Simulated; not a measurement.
Given:

```
Ag
1.0
    2.87464     0.00000     0.00000
    0.00000     2.87464     0.00000
    1.43732    -1.43732     2.13479
Ag
1
Direct
  0.00000   0.00000   0.00000
```

No spin polarisation.

Computed with plane-wave PAW DFT at the PBE level (unnamed code 420 eV), without spin-orbit coupling. Γ-centred 27×27×27 mesh, Fermi–Dirac width 0.1 eV.

Task: Predict the in-plane stress, band gap and space group.

Result: The mean in-plane stress (compression positive) comes out as +1.7 GPa, the band gap is zero and the space group comes out as I4/mmm (No. 139).

The cells carry an imposed strain or load. No phonon test of stability was made. The cell was made from Ag in the fcc (Cu type) structure (space group Fm-3m, No. 225) by this change: biaxial strain −2.00 %, plane normal [001], relaxed out of plane.
